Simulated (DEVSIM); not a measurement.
Structure: Pd/Ta2O5/p-Ge capacitor, at 300 K.

Layer 1 from the left is Ta2O5, thickness (nm) 17.0. Layer 2 from the left is Ge, thickness (nm) 2100, Na (cm⁻³) 8e16.

Metal gate on the left, work function 5.2 eV. Fixed charge at the semiconductor interface 1.5e11 cm⁻² (in units of +e); interface traps 3.3e12 cm⁻² eV⁻¹, uniform in energy, neutral level at 0.3 of the gap above the valence band.

Constants are typed, rounded textbook-type inputs, not results; the design itself was drawn at random and stands for no fabricated device. Values at 300 K.

Ta2O5: gap (eV) 4.4, affinity (eV) 3.3, permittivity 24. Ge: gap (eV) 0.664, affinity (eV) 4, permittivity 16, Nc (cm⁻³) 1.04e19, Nv (cm⁻³) 6e18.

DEVSIM, 1D Poisson equation in equilibrium, Boltzmann statistics, complete ionisation; no quantum confinement or tunnelling. Metal contacts follow the ideal Schottky-Mott rule: no Fermi-level pinning, no interface dipoles.

Task: What does the simulation give for the minimum of the low-frequency capacitance, the threshold voltage (band bending 2φF)?

Result: minimum of the low-frequency capacitance 0.452 μF/cm²; threshold voltage (band bending 2φF) 1.30 V.
